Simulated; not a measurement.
Base system: FeS₂ (space group Pa-3, No. 205; a = 5.4034 Å; non-magnetic). Axes: x, y, z lie along the cube axes.

Level of theory: PBE, without spin-orbit coupling.

One thing is altered: an isotropic linear strain of +1.83 %, atoms relaxed at fixed cell.

### Question
Predict the stress tensor and what it implies for the stiffness.

### Answer
Stress of the strained cell less that of the base (GPa, compression positive):
```
  -7.49    0.00    0.00
   0.00   -7.49    0.00
   0.00    0.00   -7.49
```

Then B = −ΔP/(ΔV/V₀) with ΔV/V₀ = 0.0559 gives secant stiffness values (nonlinear terms included at this strain): B ≈ 134 GPa.

As a check, the harmonic strain energy −½ V₀ Δσ:ε is 17 meV/atom; the computed energy rise is 18 meV/atom.

No phonon test of stability was made. Seeded moments were not kept for the base. The final runs are not spin-polarised.
